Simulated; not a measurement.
Run on Hf2HC (R-3m, 4 atoms in the cell): relaxation of cell and atoms.

Level of theory: PBEsol, PAW files made with PBE (plane waves).

```
CELL_PARAMETERS angstrom
      1.67971     0.96978     5.28561
     -1.67971     0.96978     5.28561
      0.00000    -1.93956     5.28561
ATOMIC_POSITIONS crystal
  Hf 0.75545 0.75545 0.75545
  Hf 0.24455 0.24455 0.24455
  H  0.00000 0.00000 0.00000
  C  0.50000 0.50000 0.50000
```

Reference input (self-consistent single point, DFT, PBEsol, plane waves, PAW files made with PBE): basis.ecutwfc = 420 eV; kpoints.mp_grid.grid = 11 11 11; hamiltonian.xc = pbesol; hamiltonian.pseudopotentials = {kind: paw} (an earlier, softer set of the program's PAW files); scf.occupations.method = gaussian; scf.occupations.width = 0.272 eV. This run's input differs from it in these lines:

```diff
@@ -19,2 +19,4 @@
   occupations: { method: gaussian, width: 0.272 }
+relax:
+  cell: {}
 output:
```

The program printed (abridged):

```
   [... SCF lines of the steps left out ...]
relax step   1: F+E_penalty+E_count = -31462.70550319 eV  Δ(F+E_penalty+E_count) = +0.000e0 eV  max|allowed force component| = 5.456e-1 eV/Å  Δτ_max = 0.0000 Å  P = -12.852 GPa  Ω = 51.660 Å³  (9 SCF iters, dr2 threshold 1.00e-7 eV, accepted)
relax step   2: F+E_penalty+E_count = -31462.74839180 eV  Δ(F+E_penalty+E_count) = -4.289e-2 eV  max|allowed force component| = 3.618e-1 eV/Å  Δτ_max = 0.0445 Å  P = +12.153 GPa  Ω = 44.779 Å³  energy of the carried Pulay correction = +5.696e-3 eV  [...]
   [... lines left out ...]
relax step   8: F+E_penalty+E_count = -31462.86573479 eV  Δ(F+E_penalty+E_count) = -1.761e-5 eV  max|allowed force component| = 4.664e-6 eV/Å  Δτ_max = 0.0001 Å  P = -0.002 GPa  Ω = 47.833 Å³  energy of the carried Pulay correction = +1.407e-5 eV  [...]
relax step   9: F+E_penalty+E_count = -31462.86571586 eV  Δ(F+E_penalty+E_count) = +1.893e-5 eV  max|allowed force component| = 4.287e-5 eV/Å  Δτ_max = 0.0000 Å  P = -0.002 GPa  Ω = 47.833 Å³  stress off target by 2.43e-3 GPa  SCF on the basis [...]
basis re-selected at this cell: Δ(F+E_penalty+E_count) = +1.893e-5 eV, ΔP = -0.000 GPa vs the last step
the relaxation is at rest under the 12 symmetry operations that the run kept from its start: a minimum is not shown …
Stability not checked: this state was not tested for a lower state beside it, because too few of the mixer's solves of this state at the end of the SCF gave a …
Free energy (F): -31462.865716 eV
Internal energy: -31462.795755 eV  (E = F + TS)
   [... lines left out ...]
Fermi energy:    18.686719 eV
  cell:  # Å, volume = 47.8333 Å³
   [... lines left out ...]
  atoms:
    - { symbol: Hf, position: [0.7550431208044556, 0.7550431208044556, 0.7550431208044556] }
    - { symbol: Hf, position: [0.24495687919554474, 0.24495687919554474, 0.24495687919554474] }
    - { symbol: H, position: [-1.1281794270458815e-19, -1.128179427045884e-19, -1.1281794270458799e-19] }
    - { symbol: C, position: [0.5000000000000001, 0.5000000000000001, 0.5000000000000001] }
```

The run converged. 

Summary of the result:
```
Property                                                                            Value
-----------------------------------------------  ----------------------------------------
Free energy E − TS (on the zero of these files)                            -31462.8657 eV
Fermi level (on the code's own zero)                                             18.69 eV
Pressure                                                                         0.00 GPa
Final cell                                       a = b = c = 5.4986 Å, α = β = γ = 34.60°
Final volume per atom                                                            11.96 Å³
Relaxation steps                                                                        9
```

The starting cell comes from a database of computed structures (which also holds hypothetical and non-ambient phases and stackings), without a prior relaxation at this level. Its lattice was rescaled by a random factor within 2.5 % of one. The relaxation keeps the symmetry of its start, so its end need not be a minimum. The program's pressure includes its estimate of the finite-basis (Pulay) stress.

Cost on one core of a shared machine: roughly 70 s.

Keys are those of the program.
